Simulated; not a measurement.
ZnSe under load (space group I-4m2), PBE with spin-orbit coupling, rigid bands. Condition of this run: uniaxial stress along [001] of 2.4 GPa (compression positive) (the target of the relaxation). Band gap 1.16 eV, N_c = 8.40e17 cm⁻³ and N_v = 6.22e18 cm⁻³ at 300 K, conductivity masses along x (a = (0.00, 2.88, 2.66) Å; b = (2.88, 0.00, 2.66) Å; c = (2.88, 2.88, 0.00) Å) of 0.111 mₑ (electrons) and 0.608 mₑ (holes). Take k_BT = 0.02585 eV.

What thermal injection velocity √(2k_BT/πm) limits a ballistic channel along the direction named?

1.61e7 cm/s for electrons and 6.90e6 cm/s for holes, a ratio of √(m_h/m_e) = 2.34, for dilute carriers.

Find the intrinsic carrier density and the intrinsic Fermi level.

n_i = √(N_c N_v) exp(−E_g/2k_BT) = 2.29e18 × exp(−22.44) = 4.1e8 cm⁻³. The level lies (k_BT/2) ln(N_v/N_c) = 26 meV from mid-gap (positive towards the conduction band). Each 0.1 eV added to the gap lowers n_i by a factor of 6.9.

A film of it is 5 nm thick, with its normal along the direction named. Estimate the confinement energies in an infinite well.

ħ²π²/(2m t²) = 0.376 eV·nm²/(m/mₑ × t²) gives 136 meV for electrons and 24.7 meV for holes, so the gap would widen to about 1.32 eV. Finite barriers and nonparabolic bands lower this, and with several valleys or bands the heaviest mass along the normal sets the lowest level, not this average.

Rigid bands with the computed gap; masses take one relaxation time for all states. Geometry: cell and atoms relaxed with PBEsol.
